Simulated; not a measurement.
We consider NaInSe2 (R-3m, No. 166, 4 atoms in the cell; start mp-22473), described by PBEsol (PAW).

Settings: plane-wave cutoff 500 eV, 12×12×12 k mesh, Fermi–Dirac smearing 0.05 eV, scalar-relativistic PAW data made under PBE.

Cell (relaxed at this level):

Space group R-3m, hexagonal axes (No. 166); a = 3.9706 Å, b = 3.9706 Å, c = 20.8916 Å, α = 90.00°, β = 90.00°, γ = 120.00°

```json
[
 {"atom": "Na", "site": "3b", "symmetry": "-3m", "x": "0.0000", "y": "0.0000", "z": "0.5000"},
 {"atom": "In", "site": "3a", "symmetry": "-3m", "x": "0.0000", "y": "0.0000", "z": "0.0000"},
 {"atom": "Se", "site": "6c", "symmetry": "3m", "x": "0.0000", "y": "0.0000", "z": "0.2597"}
]
```
(The calculation used a cell of 4 atoms; values per cell refer to that cell.)

Task: Estimate the band gap that the calculation returns.

Result: 
* **band gap**: 1.03 eV (on the SCF k mesh)

Note: the relaxation could not lower the start's symmetry, so the cell can be a saddle point above a distorted one.

Spin–orbit coupling is not included.

Computed values are for the static lattice.

It cost around 4 core-minutes (rough) of CPU time.

A start named mp-… is a Materials Project structure, which need not be a measured phase.
